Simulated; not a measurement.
The reference is IrO$_{2}$ in the rutile structure (space group P4_2/mnm, No. 136; a = 4.488 Å, c = 3.162 Å). Axes: x, y, z lie along a, b, c of the conventional cell.

Structures relaxed with r2SCAN (plane waves to 500 eV, PAW, no spin-orbit coupling), earlier PAW set.

Base:

Simulated powder pattern, Co Kα, λ = 1.79026 Å (kinematic, ideal powder, no thermal factors, no anomalous dispersion; the 10 strongest lines at most, above 2 %, up to 2θ = 90°):

| 2θ (°) | I/Imax (%) | hkl |
|---|---|---|
| 32.77 | 100 | (110) |
| 40.53 | 96 | (101) |
| 47.02 | 28 | (200) |
| 63.78 | 67 | (211) |
| 68.69 | 15 | (220) |
| 68.98 | 8.1 | (002) |
| 78.21 | 17 | (310) |
| 78.49 | 19 | (112) |
| 82.90 | 20 | (301) |
| 87.68 | 12 | (202) |

The change: strain tensor (xx, yy, zz, yz, xz, xy) = (−2.11, +1.34, −0.79, +1.43, −0.97, −1.24) %, atoms relaxed at fixed cell.

### Question
How do the reflections move or split?

### Answer

Simulated powder pattern, Co Kα, λ = 1.79026 Å (kinematic, ideal powder, no thermal factors, no anomalous dispersion; the 10 strongest lines at most, above 2 %, up to 2θ = 90°):

| 2θ (°) | I/Imax (%) | hkl |
|---|---|---|
| 32.52 | 100 | (1 -1 0) |
| 33.34 | 94 | (110) |
| 40.03 | 48 | (011) |
| 40.68 | 47 | (1 0 -1) |
| 41.14 | 46 | (0 1 -1) |
| 41.46 | 45 | (101) |
| 46.39 | 29 | (020) |
| 48.12 | 26 | (200) |
| 62.06 | 18 | (-1 2 1) |
| 63.25 | 17 | (-2 1 1) |

The indices refer to the base's conventional cell; one index is shown for lines that coincide. The space group is now P-1 (No. 2).

Stability against distortions was not tested. No Hubbard U is applied, and correlation can decide whether such a compound is a metal. All final runs are without spin polarisation.

The program is a quantum-chemistry and plane-wave code.
